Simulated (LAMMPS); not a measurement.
LAMMPS 22 Jul 2025, classical MD, ReaxFF (ffield.reax.ZnOH): ZnO, 2744 atoms.

```text
units real
atom_style charge
read_data unit.data
replicate 7 7 7
pair_style reaxff NULL
pair_coeff * * ffield.reax.ZnOH Zn O
fix q all qeq/reaxff 1 0.0 10.0 1e-06 reaxff
velocity all create 1600 4928 dist gaussian loop geom
fix 1 all nve
fix 2 all langevin 800 800 10 9876 zero yes
timestep 0.25
thermo 100
run 300
reset_timestep 0
write_restart start.rst
```

```text
read_restart start.rst
pair_style reaxff NULL
pair_coeff * * ffield.reax.ZnOH Zn O
fix q all qeq/reaxff 1 0.0 10.0 1e-06 reaxff
neighbor 3.0 bin
neigh_modify every 1 delay 0 check yes
fix 1 all nve
timestep 0.25
thermo_style custom step temp pe etotal press
thermo_modify format float %.10g
thermo 100
group probe id 1:48
dump probe probe custom 1000000 forces.txt id fx fy fz
dump_modify probe sort id format float %.8g
run 300
```

```bash
# ahead of the timed run: OMP_NUM_THREADS=1 mpirun -np 48 lmp -in in.warm -log none -nocite
OMP_NUM_THREADS=1 mpirun -np 32 lmp -in in.lmp -log log.lammps -nocite
```

Hardware: Arm Neoverse V2, 96 cores on 1 socket, no SMT, 1 L3 cache group.

On 32 ranks this takes 7.5 s. Times are wall-clock medians of two to five runs, from launch to exit, with nothing else on the machine. Unless noted, each process is bound to its own block of adjacent cores. The times hold for this build (PyPI wheel: MPICH, OPENMP and OPT packages). Scratch files lie in a memory file system. A preparatory run goes ahead and isn't timed.

### Question
Make this run faster without changing its result beyond 1.0 meV/atom in energy, 10 meV/Å in forces on 48 atoms, 0.20 meV an atom in drift of the total energy. Keep to 32 cores.

### Answer
Several could match; the one computed here: going from skin = 3 Å to skin = 0.2 Å, one of the fastest among the values tried that keep the result.

```diff
-neighbor 3.0 bin
+neighbor 0.2 bin
```

Time: 7.5 s to 5.2 s (1.4× as fast). List entries an atom go from 730 to 337, Neigh from 0 to 0.13 s and Pair from 5.8 to 3.6 s. Neighbour list builds go from 0 to 19. These two results differ by: energy equal as printed, forces on 48 atoms under 0.001 meV/Å, drift of the total energy under 0.001 meV an atom. Others tried: skin = 0.5 Å (5.3 s); skin = 1 Å (5.5 s); skin = 1.5 Å (6.2 s); skin = 2 Å (6.6 s); skin = 4 Å (8.6 s). 3 planned settings were not run, for want of time.
